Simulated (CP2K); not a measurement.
CP2K 2026.2, DFT, PBE, Gaussian and plane waves, DZVP-MOLOPT bases, GTH-PBE potentials: SnS2 (from the phase in space group 164, mp-1170), 3 atoms. Basis and mesh were picked for this test and aren't claimed converged.

```yaml
cell: 3.67, 3.67, 6.23 Å; 90, 90, 120°
task: scf
basis: S=DZVP-MOLOPT-SR-GTH-q6 Sn=DZVP-MOLOPT-SR-GTH-q4
GLOBAL/RUN_TYPE: ENERGY_FORCE
GLOBAL/PRINT_LEVEL: LOW
QS/METHOD: GPW
QS/EPS_DEFAULT: 1e-12
MGRID/CUTOFF: 280 Ry
MGRID/REL_CUTOFF: 50 Ry
SCF/SCF_GUESS: ATOMIC
SCF/EPS_SCF: 1e-06
SCF/MAX_SCF: 150
SCF/DIAGONALIZATION/ALGORITHM: STANDARD
SCF/ADDED_MOS: 6
SCF/SMEAR/METHOD: FERMI_DIRAC
SCF/SMEAR/ELECTRONIC_TEMPERATURE: [K] 300
KPOINTS/SCHEME: MONKHORST-PACK 6 6 4
KPOINTS/GAMMA_CENTERED: T
GLOBAL/PREFERRED_DIAG_LIBRARY: ELPA (default)
MGRID/NGRIDS: 4 (default)
basis_functions: 39
```

Settings of this run: SCF/MIXING/METHOD = KERKER_MIXING, SCF/MIXING/ALPHA = 0.4, SCF/MIXING/NBUFFER = 8, SCF/MIXING/NMIXING = 2, SCF/MIXING/BETA = 0.5; 2 ranks.

```tsv
step	method	convergence	change of energy (Ha)
1	NoMix/Diag.	0.87918033	-2.41E+01
2	Kerker/Diag.	0.14677896	3.81E-01
3	Kerker/Diag.	0.03658363	-2.80E-01
4	Kerker/Diag.	0.01077020	-3.99E-02
5	Kerker/Diag.	0.00395089	7.21E-03
6	Kerker/Diag.	0.00177701	1.28E-02
7	Kerker/Diag.	0.00092179	1.02E-02
8	Kerker/Diag.	0.00051902	6.94E-03
9	Kerker/Diag.	0.00030703	4.47E-03
10	Kerker/Diag.	0.00018393	2.80E-03
11	Kerker/Diag.	0.00010994	1.74E-03
12	Kerker/Diag.	0.00006735	1.07E-03
13	Kerker/Diag.	0.00004191	6.56E-04
14	Kerker/Diag.	0.00002616	4.03E-04
15	Kerker/Diag.	0.00001637	2.47E-04
16	Kerker/Diag.	0.00001028	1.51E-04
17	Kerker/Diag.	0.00000647	9.27E-05
18	Kerker/Diag.	0.00000409	5.68E-05
19	Kerker/Diag.	0.00000260	3.48E-05
20	Kerker/Diag.	0.00000166	2.14E-05
21	Kerker/Diag.	0.00000106	1.31E-05
22	Kerker/Diag.	0.00000068	8.03E-06
```

It converged after 22 SCF steps.

### Question
The cycle is slow. Which setting should be changed?

### Answer
Several could match; the one computed here: SCF/MIXING/METHOD = BROYDEN_MIXING (10 SCF steps), all else kept. The other changes of this size gave: SCF/MIXING/METHOD = MULTISECANT_MIXING (not converged). The first change moves the result by: energy under 0.001 meV/atom, forces (largest component) 0.010 meV/Å. Counts are of single runs.
